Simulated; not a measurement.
The starting structures come from a database of crystals and need not be the phases stable at ambient conditions.

Inside the gap of an insulator the Bloch states are evanescent, with a wavenumber k + iκ along the transport direction.

```
CELL_PARAMETERS angstrom
      5.71370     0.00000     0.00000
      0.00000     5.71370     0.00000
      2.85685    -2.85685     3.91899
ATOMIC_POSITIONS crystal
  Mg 0.75000 0.75000 0.50000
  Mg 0.00000 0.00000 0.00000
  Al 0.87500 0.37500 0.75000
  Al 0.37500 0.37500 0.25000
  Al 0.37500 0.37500 0.75000
  Al 0.37500 0.87500 0.25000
  O  0.13872 0.58384 0.72256
  O  0.16616 0.61128 0.22256
  O  0.13872 0.13872 0.72256
  O  0.61128 0.61128 0.22256
  O  0.58384 0.13872 0.27744
  O  0.61128 0.16616 0.77744
  O  0.13872 0.13872 0.27744
  O  0.61128 0.61128 0.77744
```

Space group of this cell: I4_1/amd. The cell is strained (lengths along the current scaled by 0.97, ions clamped); by r2SCAN its mean pressure is 7.5 GPa.

Transport runs along the normal of the first two printed cell vectors, the (001) (indices of the unstrained crystal) plane of the conventional cell.

The gap is the functional's own. No spin-orbit coupling. Mid-gap values are interpolated on the energy grid.

Q: State the band gap and the smallest decay constant κ at mid-gap according to r2SCAN run with an electronic-structure code.

A: Gap 6.47 eV on a 8×8×8 mesh; κ = 0.429 1/Å, at the zone centre.
